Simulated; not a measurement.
```
CELL_PARAMETERS angstrom
      2.74418     0.00000     0.00000
     -1.37209     2.37653     0.00000
      0.00000     0.00000    17.86052
ATOMIC_POSITIONS crystal
  Ir 0.00000 0.00000 0.00000
  Ir 0.66667 0.33333 0.12527
  Ir 0.33333 0.66667 0.24954
  Ir 0.66667 0.33333 0.37533
  Ir 0.33333 0.66667 0.50000
  Ir 0.66667 0.33333 0.62467
  Ir 0.33333 0.66667 0.75046
  Ir 0.66667 0.33333 0.87473
```

Level of theory: PBE (plane waves to 420 eV, PAW). No spin–orbit coupling. Its k-point mesh 27×27×6, Fermi–Dirac width 0.1 eV.

**Question.** Which polytype is this, and how does it compare with the cubic form?

**Answer.** Ir 8H (hchhhhhc), stacking ACBCBCBC, hexagonality 75 %, space group P-6m2 (a stacking that need not occur in nature); +57 meV/atom against 3C, layer spacing over a = 0.8136 (ideal 0.8165).
